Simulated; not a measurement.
# Unnamed-code run on La₂Cu₃Ni (Pmm2, 6 atoms in the cell): self-consistent single point

Computed with PBEsol, PAW files made with PBE (plane waves; the unnamed code).

Input:

Unnamed-code input:
```yaml
crystal:
  lattice:
    - [3.867690, 0.000000, 0.000000]
    - [0.000000, 4.277530, 0.000000]
    - [0.000000, 0.000000, 7.307380]
  atoms:
    - { symbol: La, position: [0.000000, 0.500000, 0.010960] }
    - { symbol: La, position: [0.000000, 0.000000, 0.492130] }
    - { symbol: Cu, position: [0.500000, 0.000000, 0.833320] }
    - { symbol: Cu, position: [0.500000, 0.000000, 0.169620] }
    - { symbol: Cu, position: [0.500000, 0.500000, 0.663810] }
    - { symbol: Ni, position: [0.500000, 0.500000, 0.330160] }
kpoints:
  mp_grid: { grid: [6, 5, 3] }
hamiltonian:
  xc: pbesol
  pseudopotentials: { paw: { folder: ./paw }, kind: paw }
scf:
  occupations: { method: fermi_dirac, width: 0.1 }
output:
  forces: true
  eigenvalues: true
  stress: true
```

Output, abridged:

```
WARN basis.ecutwfc = 420 eV, the default
WARN dft: RAYON_NUM_THREADS=1 ignored (pool sized by the plan → 1); use --threads N
Pseudopotentials: kind: paw
Pseudopotential: La, paw, valence charge 11
Pseudopotential: Cu, paw, valence charge 19
Pseudopotential: Ni, paw, valence charge 18
Crystal: 6 atoms, lattice volume = 120.894 Å³
Basis set: ecut = 420 eV, 2359 PW (Γ), exchange–correlation on 54×60×100 points (8 copies of the dense FFT grid, shifted against one another)
Bands: 59, of which v1, the nominal top of the filled ones, is band 49 counted from 1 (48 counted from 0)
Symmetry: 4 space group operations
Space group: Pmm2 (ITA 25), of the structure as read, at distance tolerance 4.9e-5 Å
k-points: 24 of 90 (time reversal used)
PAW frozen core: La, regenerated for the run's functional, and the local potential with it
PAW frozen core: Cu, regenerated for the run's functional, and the local potential with it
PAW frozen core: Ni, regenerated for the run's functional, and the local potential with it
Initial density: superposition of atomic densities (chi_scale 0.1, normalization cell, long waves kept (reshape's long-wave potential 0.00 eV rms))
Initial wavefunctions: pseudopotential atomic-orbital guess
Eigensolver: davidson
Functional: x = pbesol(κ = 0.804, μ = 0.12345679012345678), c = pbesol(β = 0.046)
SCF iter   1: F=—  HF=-37935.373977 eV  |F-HF|=—  |Δ(HF+E_count)|=         —  Δρ=1.30e0  dr2=2.17e3  ethr=3.10e-3  ⟨swp⟩=5.3  Hψ=10132  notcnv=0
all-band conjugate gradients solve this SCF's bands
automatic band count: the SCF goes on with 69 bands, as 59 were too few: the levels above may hold too much charge
preconditioner: auto → Kerker (q_TF=auto, 2.630 Å⁻¹)
SCF iter   2: F=—  HF=-37901.053760 eV  |F-HF|=—  |Δ(HF+E_count)|=    3.43e1  Δρ=4.35e-1  dr2=2.54e2  ethr=3.10e-3  ⟨swp⟩=4.0  Hψ=4576  notcnv=0
SCF iter   3: F=—  HF=-37898.181153 eV  |F-HF|=—  |Δ(HF+E_count)|=    2.87e0  Δρ=1.89e-1  dr2=5.23e1  ethr=3.10e-3  ⟨swp⟩=2.2  Hψ=2807  notcnv=0
SCF iter   4: F=—  HF=-37897.430469 eV  |F-HF|=—  |Δ(HF+E_count)|=   7.51e-1  Δρ=1.31e-1  dr2=2.49e1  ethr=3.10e-3  ⟨swp⟩=2.3  Hψ=2912  notcnv=0
SCF iter   5: F=—  HF=-37896.629270 eV  |F-HF|=—  |Δ(HF+E_count)|=   8.01e-1  Δρ=7.91e-2  dr2=9.50e0  ethr=3.10e-3  ⟨swp⟩=2.0  Hψ=2100  notcnv=0
SCF iter   6: F=—  HF=-37896.094062 eV  |F-HF|=—  |Δ(HF+E_count)|=   5.35e-1  Δρ=5.00e-2  dr2=3.91e0  ethr=3.10e-3  ⟨swp⟩=2.0  Hψ=1858  notcnv=0
SCF iter   7: F=—  HF=-37895.767601 eV  |F-HF|=—  |Δ(HF+E_count)|=   3.26e-1  Δρ=3.38e-2  dr2=1.63e0  ethr=3.10e-3  ⟨swp⟩=2.0  Hψ=2101  notcnv=0
   [... 5 lines left out ...]
SCF iter  13: F=—  HF=-37895.450301 eV  |F-HF|=—  |Δ(HF+E_count)|=   1.65e-4  Δρ=3.83e-4  dr2=1.81e-4  ethr=8.60e-7  ⟨swp⟩=2.0  Hψ=2131  notcnv=0
SCF iter  14: F=—  HF=-37895.450259 eV  |F-HF|=—  |Δ(HF+E_count)|=   4.22e-5  Δρ=1.63e-4  dr2=2.96e-5  ethr=1.86e-7  ⟨swp⟩=2.0  Hψ=2378  notcnv=0
SCF iter  15: F=—  HF=-37895.450255 eV  |F-HF|=—  |Δ(HF+E_count)|=   3.81e-6  Δρ=3.47e-5  dr2=1.36e-6  ethr=3.05e-8  ⟨swp⟩=2.0  Hψ=2405  notcnv=0
SCF iter  16: F=—  HF=-37895.450254 eV  |F-HF|=—  |Δ(HF+E_count)|=   3.51e-7  Δρ=1.70e-5  dr2=3.33e-7  ethr=1.40e-9  ⟨swp⟩=2.0  Hψ=2726  notcnv=0
SCF iter  17: F=—  HF=-37895.450254 eV  |F-HF|=—  |Δ(HF+E_count)|=   2.88e-8  Δρ=1.20e-5  dr2=1.37e-7  ethr=1.03e-10  ⟨swp⟩=5.4  Hψ=6468  notcnv=0
SCF iter  18: F=-37895.450254 eV  HF=-37895.450254 eV  |F-HF|=8.16e-9  |Δ(HF+E_count)|=   1.60e-8  Δρ=2.27e-6  dr2=6.89e-9  ethr=1.03e-10  ⟨swp⟩=4.4  Hψ=5296  notcnv=0
SCF 1 converged in 18 iterations: F = -37895.450254 eV  dr2 = 6.89e-9
SCF converged after 18 iterations
Free energy (F): -37895.450254 eV
Harris-Foulkes:  -37895.450254 eV  (|F-HF|=8.16e-9)
Internal energy: -37895.318890 eV  (E = F + TS)
E sigma→0 (E₀):  -37895.384572 eV
Entropy (-TS):   -0.131365 eV (-21.894 meV/atom)
Fermi energy:    12.920226 eV
--- Per-component energies (eV) ---
  E_band       = -1719.376333
  E_kinetic    = 1504.650556
  E_local      = -21897.916545  (includes V_loc(G=0)·N_el)
  E_nonlocal   = 2741.850851
  E_hartree    = 9810.369626
  E_xc         = -599.987595
  E_vxc        = -699.200288  (∫ρ·V_xc dr)
  E_paw        = -17627.681626  (= ΣΔE_a)
  E_vpaw       = -2989.499499  (= ΣTr[D̂ρ^β])
  E_aug_tail   = 0.003944  (compensation charges beyond the density's cutoff)
  E_ewald      = -11827.762071
  E_core_change = 1.153970  (= ΣΔE_core)
  E_smearing   = -0.131365  (= −TS)
  E_closure    = 0.000000  (closes the sum)
  Σ components = -37895.450254   (vs F -37895.450254, Δ=0.00e0)
--- Forces (eV/Å), atoms counted from 1 ---
  atom   1  La     0.00000000     0.00000000     0.01272935
  atom   2  La     0.00000000     0.00000000     0.00752213
  atom   3  Cu    -0.00000000     0.00000000    -0.01259491
  atom   4  Cu     0.00000000     0.00000000    -0.02778775
  atom   5  Cu     0.00000000     0.00000000     0.03505588
  atom   6  Ni     0.00000000     0.00000000    -0.01491471
  max |Σ_I F_I| component: 1.00e-5 eV/Å
--- Stress (GPa, compression-positive) ---
       -2.101872      -0.000000      -0.000000
       -0.000000      -2.460661      -0.000000
       -0.000000      -0.000000      -3.069401
  P = ⅓ Tr σ = -2.5440 GPa (-25.440 kbar)
  The stress holds the Pulay correction. Without it, at fixed plane waves, as pw.x and ABINIT print it: P = -2.5797 GPa
--- Band table (eV; the first three rows and the last of 24) ---
  k-point 0: bands = ["-99.6066", "-99.5087", "-99.4878", "-89.5555", "-57.1452", "-57.1262", "-57.1096", "-57.0439", "-57.0346", "-57.0301", "-57.0163", "-57.0034", "-56.9819", "-50.1347", "-50.1160", "-50.0848", "-19.5645", "-19.5076", "-3.5956", [...]
  k-point 1: bands = ["-99.6066", "-99.5087", "-99.4878", "-89.5555", "-57.1452", "-57.1262", "-57.1096", "-57.0439", "-57.0346", "-57.0301", "-57.0163", "-57.0034", "-56.9819", "-50.1347", "-50.1160", "-50.0848", "-19.5603", "-19.5120", "-3.4906", [...]
  k-point 2: bands = ["-99.6066", "-99.5085", "-99.4881", "-89.5555", "-57.1452", "-57.1262", "-57.1095", "-57.0427", "-57.0344", "-57.0307", "-57.0166", "-57.0018", "-56.9840", "-50.1347", "-50.1161", "-50.0848", "-19.5571", "-19.5045", "-3.5404", [...]
  k-point 23: bands = ["-99.6066", "-99.5080", "-99.4885", "-89.5555", "-57.1453", "-57.1263", "-57.1095", "-57.0396", "-57.0341", "-57.0332", "-57.0171", "-56.9968", "-56.9896", "-50.1346", "-50.1162", "-50.0852", "-19.4959", "-19.4523", "-3.6568", [...]
```

The run converged in 18 iterations.

The starting cell comes from a database of computed structures (which also holds hypothetical and non-ambient phases and stackings), without a prior relaxation at this level. Spin polarisation is off. The unnamed code's pressure includes its estimate of the finite-basis (Pulay) stress.

Cost on one core of a shared machine: roughly 50 s.
